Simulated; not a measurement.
Base system: TaN in the rock salt structure (space group Fm-3m, No. 225; a = 4.376 Å).

Now apply this change: a fraction x = 0.25 of the N sites is given to Sb, ordered in a cell of 8 atoms (starting symmetry Pm-3m) and fully relaxed.

The other end (x = 1) is TaSb in the rock salt structure (space group Fm-3m, No. 225; a hypothetical phase, not in the database extracts checked): 21.74 Å³/atom, gap zero; this end may not be an ambient phase.

Levels (PAW): PBEsol (420 eV, no spin-orbit coupling); r2SCAN (500 eV, without spin-orbit coupling).

The geometry is relaxed with PBEsol.

| Property | Value |
|---|---|
| PBEsol pressure | 0.0 GPa |

**Question.** What does r2SCAN give at this geometry for the pressure?

**Answer.** The pressure goes from zero to 3.7 GPa.

Single points use the geometry relaxed with PBEsol. Their cutoffs differ, which shifts pressures a little. These are small ordered cells, not random alloys; other orderings at the same x differ. Whether these cells are dynamically stable was not tested. All final runs are without spin polarisation. TaSb has a high density of states at the Fermi level and may be magnetic at this level. This is not the structure that TaN has at room temperature and ambient pressure.
